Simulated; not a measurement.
The reference is Zr$_{3}$N$_{4}$ (space group I-43d, No. 220; a = 6.7826 Å). Axes: x, y, z lie along the cube axes.

All numbers come from PBE, PAW, 420 eV (no spin-orbit coupling).

Base values:

| Quantity | Value |
|---|---|
| Band gap | 0.70 eV |

Modification: the cell is stretched by 0.78 % along x with no lateral relaxation, atoms relaxed at fixed cell.

Problem. Predict the new energy relative to the base, largest internal atomic displacement and band gap.

Solution. The energy rises by 0.7 meV/atom; the largest internal atomic displacement is 0.012 Å; the band gap decreases by 0.034 eV, from 0.70 eV to 0.66 eV.

The cells carry an imposed strain or load. Whether these cells are dynamically stable was not tested.
